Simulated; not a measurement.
**Cost and accuracy: interaction energy of the frozen layers of AlN-ML on AlN-ML (facing Al atop N and N atop Al, held by symmetry; AlN-ML a predicted or substrate-bound sheet, here free), by k-point mesh**

Single points on one relaxed geometry. Cost is the processor time of all runs that the value needs, as a ratio to the cheapest row; the runs were made on one class of machine, shared with other work, so the ratios are rough and given to one figure. Meshes are listed for each cell used.

Method: PBE+D3(BJ) (plane waves to 420 eV, PAW). No spin–orbit coupling. A dipole correction is on.

Settings tried: 3×3×1; 4×4×1; 6×6×1; 9×9×1; 12×12×1; 18×18×1; 24×24×1. The reference row is 24×24×1, with -132.61 meV/Å².

Estimate the value and relative cost of each setting, and say which suffices for 0.20 meV/Å².


```tsv
setting	relative cost	interaction energy of the frozen layers (meV/Å²)
3×3×1	1	-133.94
4×4×1	1	-134.42
6×6×1	1	-132.71
9×9×1	2	-132.61
12×12×1	3	-132.61
18×18×1	6	-132.61
24×24×1	10	-132.61
```

Every row stays within 0.20 meV/Å² of the reference from 6×6×1 on (miss -0.10 meV/Å²), at a relative cost of 1 against 10.
